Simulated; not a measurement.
## (Ge)2/(AlAs)8 zinc blende (110) superlattice on Ge (the substrate's cell is 0.3 % off cubic on its mesh, so the two in-plane strains differ)

A (110) superlattice of 2 layers of Ge and 8 of AlAs (both in the zinc blende type), in-plane lattice that of Ge; the cell holds Ge4Al8As8; the substrate's cell, relaxed on its own mesh, departs from cubic by 0.3 %.

Computed with PBE (plane waves to 420 eV, PAW). Spin–orbit coupling is left out; PBE gaps are too small against experiment. Its k-point mesh 8×6×2, Fermi–Dirac width 0.01 eV.

* **period**: 20.28 Å
* **in-plane lattice vector**: 4.078 Å
* **strain of bulk AlAs held on this lattice, in plane and along the normal**: +0.66 and +0.39 %, then -0.26 %
* **PBE gap of the superlattice over the mesh and listed points off it**: 0.90 eV

```
CELL_PARAMETERS angstrom
      4.07765     0.00000     0.00000
      0.00000     5.75065     0.00000
      0.00000     0.00000    20.27796
ATOMIC_POSITIONS crystal
  Ge 0.00000 0.98594 0.00223
  Ge 0.50000 0.23559 0.99851
  Ge 0.50000 0.48594 0.09848
  Ge 0.00000 0.73559 0.10221
  Al 0.00000 0.99923 0.20059
  As 0.50000 0.24973 0.20226
  Al 0.50000 0.50700 0.30122
  As 0.00000 0.75463 0.30176
  Al 0.00000 0.00521 0.40124
  As 0.50000 0.25378 0.40062
  Al 0.50000 0.50508 0.50034
  As 0.00000 0.75380 0.50079
  Al 0.00000 0.00508 0.60037
  As 0.50000 0.25380 0.59993
  Al 0.50000 0.50521 0.69947
  As 0.00000 0.75378 0.70009
  Al 0.00000 0.00700 0.79949
  As 0.50000 0.25463 0.79896
  Al 0.50000 0.49923 0.90012
  As 0.00000 0.74973 0.89845
```
